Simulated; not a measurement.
The parent structure is MoS$_{2}$ in the 3R-MoS2 type structure (space group R3m, No. 160; a = 3.1531 Å, c = 17.9913 Å (hexagonal axes)).

Perturbation: the layers are restacked (one layer a cell, next layer shifted by (a₁+a₂)/3, start R3m; shifts [u, v] are in units of the layer's in-plane vectors (at 120° in hexagonal layers), while a₁, a₂ are such vectors taken at 60°) and relaxed. This gives the parent's 3R stacking again, only turned upside down, so the results below are those of 3R-MoS$_{2}$ itself.

Levels (PAW): PBE-D3(BJ) (420 eV, no spin-orbit coupling); r2SCAN (500 eV, without spin-orbit coupling); HSE06 (420 eV, spin-orbit coupling left out); PBE+SOC (420 eV, with spin-orbit coupling); HSE06+SOC (420 eV, noncollinear with spin-orbit coupling).

One geometry, relaxed with PBE-D3(BJ), under each level:

Notes on the quantities. electron mass: principal values; hole mass: principal values.

```tsv
level	band gap	electron mass	hole mass
PBE-D3(BJ)	0.77 eV	–	–
r2SCAN	0.87 eV	0.48, 0.62, 0.78 mₑ	0.58, 0.58, 0.92 mₑ
HSE06	___	–	–
PBE+SOC	0.74 eV	0.50, 0.59, 0.76 mₑ	0.59, 0.59, 1.0 mₑ
HSE06+SOC	___	–	–
```

Give the withheld HSE06 and HSE06+SOC results.


- HSE06, band gap: 1.30 eV
- HSE06+SOC, band gap: 1.26 eV

Higher levels are single points at the geometry relaxed with the first level. HSE06 was sampled on its mesh, a few special points and the semilocal edge points, so its gap is an upper bound. Differences between runs with and without spin-orbit coupling are approximate. Effective masses come from finite differences of ±0.01 Å⁻¹. No symmetry-breaking start was tried, so stability is untested.
